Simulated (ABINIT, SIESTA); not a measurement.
An ABINIT input for a self-consistent single point of BaF2 (P1, 3 atoms in the cell) (DFT, PBE, plane waves, PAW (JTH v2.0 PBE PAW)):

```
# BaF2, JTH v2.0 PBE PAW
pp_dirpath "./"
pseudos "Ba.GGA_PBE-JTH.xml, F.GGA_PBE-JTH.xml"
acell 3*1.0
rprim
         0.0000000000    5.8581509863    5.8581509863
         5.8581509863    0.0000000000    5.8581509863
         5.8581509863    5.8581509863    0.0000000000
natom 3
ntypat 2
znucl 56 9
typat 1 2 2
xred
         0.9968630000    0.9972850000    0.0116140000
         0.2412790000    0.2567810000    0.2488780000
         0.7618580000    0.7459340000    0.7395080000
ecut 48 Ry
pawecutdg 96 Ry
pawxcdev 0
occopt 3
tsmear 0.01 eV
nband 17
kptopt 1
ngkpt 6 6 6
nshiftk 1
shiftk 0 0 0
nstep 50
tolvrs 1.0e-12
prtwf 0
prtden 0
enunit 2
```

### Question
Translate this input to SIESTA.

### Answer
This is the input that was run; spellings and numerical settings could be chosen otherwise.

```
# files in the folder: Ba.psml F.psml (PseudoDojo PBE standard)
SystemName  BaF2
SystemLabel siesta

NumberOfAtoms                3
NumberOfSpecies              2
%block ChemicalSpeciesLabel
  1 56 Ba
  2 9 F
%endblock ChemicalSpeciesLabel
LatticeConstant              1.0 Ang
%block LatticeVectors
     0.000000000    3.100000000    3.100000000
     3.100000000    0.000000000    3.100000000
     3.100000000    3.100000000    0.000000000
%endblock LatticeVectors
AtomicCoordinatesFormat      Ang
%block AtomicCoordinatesAndAtomicSpecies
     0.027586900    0.026278700   -0.018141200  1
     1.567542900    1.519486700    1.543986000  2
     4.604870200    4.654234600    4.674155200  2
%endblock AtomicCoordinatesAndAtomicSpecies

XC.functional                GGA
XC.authors                   PBE
PAO.BasisSize                TZP
PAO.EnergyShift              0.005 Ry
MeshCutoff                   300 Ry
%block kgrid.MonkhorstPack
    6   0   0  0.0
    0   6   0  0.0
    0   0   6  0.0
%endblock kgrid.MonkhorstPack
OccupationFunction           FD
ElectronicTemperature        10.0 meV

MaxSCFIterations             150
SCF.Mixer.Method             Pulay
SCF.Mixer.Weight             0.1
SCF.Mixer.History            6
SCF.DM.Tolerance             1.0E-04
Diag.ParallelOverK           true
WriteForces                  true
```

Basis settings and potentials, where a program has them, do not carry over. This input uses DFT, GGA PBE, numerical atomic orbitals TZP, PseudoDojo PBE standard norm-conserving potentials (rewritten from UPF to PSML).

The starting cell has typed, rounded lattice constants, without a prior relaxation at this level. For this run, on top of that: atoms moved at random.
